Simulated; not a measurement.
The reference is BeTe in the zinc blende structure (space group F-43m, No. 216; a = 5.657 Å). Axes: x, y, z lie along the cube axes.

Structures relaxed with the program, r2SCAN, PAW, cutoff 500 eV, no spin-orbit coupling.

Base:

Simulated powder pattern, Cu Kα1, λ = 1.54056 Å (kinematic, ideal powder, no thermal factors, no anomalous dispersion; the 14 strongest lines at most, above 2 %, up to 2θ = 90°):

```json
[
 {"2θ (°)": "27.28", "I/Imax (%)": "100", "hkl": "(111)"},
 {"2θ (°)": "31.61", "I/Imax (%)": "46", "hkl": "(200)"},
 {"2θ (°)": "45.31", "I/Imax (%)": "41", "hkl": "(220)"},
 {"2θ (°)": "53.70", "I/Imax (%)": "45", "hkl": "(311)"},
 {"2θ (°)": "56.29", "I/Imax (%)": "12", "hkl": "(222)"},
 {"2θ (°)": "66.00", "I/Imax (%)": "6.5", "hkl": "(400)"},
 {"2θ (°)": "72.82", "I/Imax (%)": "18", "hkl": "(331)"},
 {"2θ (°)": "75.03", "I/Imax (%)": "15", "hkl": "(420)"},
 {"2θ (°)": "83.69", "I/Imax (%)": "14", "hkl": "(422)"}
]
```

After one change:

Simulated powder pattern, Cu Kα1, λ = 1.54056 Å (kinematic, ideal powder, no thermal factors, no anomalous dispersion; the 14 strongest lines at most, above 2 %, up to 2θ = 90°):

```json
[
 {"2θ (°)": "27.38", "I/Imax (%)": "100"},
 {"2θ (°)": "31.61", "I/Imax (%)": "31"},
 {"2θ (°)": "31.93", "I/Imax (%)": "15"},
 {"2θ (°)": "45.31", "I/Imax (%)": "14"},
 {"2θ (°)": "45.55", "I/Imax (%)": "27"},
 {"2θ (°)": "53.75", "I/Imax (%)": "30"},
 {"2θ (°)": "54.18", "I/Imax (%)": "15"},
 {"2θ (°)": "56.50", "I/Imax (%)": "12"},
 {"2θ (°)": "72.86", "I/Imax (%)": "6.0"},
 {"2θ (°)": "73.22", "I/Imax (%)": "12"},
 {"2θ (°)": "75.03", "I/Imax (%)": "5.0"},
 {"2θ (°)": "75.21", "I/Imax (%)": "5.0"},
 {"2θ (°)": "75.74", "I/Imax (%)": "4.9"},
 {"2θ (°)": "83.86", "I/Imax (%)": "9.2"}
]
```

Which change produced these results?
(A) uniaxial strain ε_zz = −0.50 %
(B) uniaxial strain ε_zz = −1.00 %
(C) uniaxial strain ε_zz = −2.00 %
(D) uniaxial strain ε_zz = −1.50 %

B, uniaxial strain ε_zz = −1.00 %. Its volume per atom is 22.40 Å³ against 22.63 Å³, and its space group is I-4m2 (No. 119).

Stability against distortions was not tested.
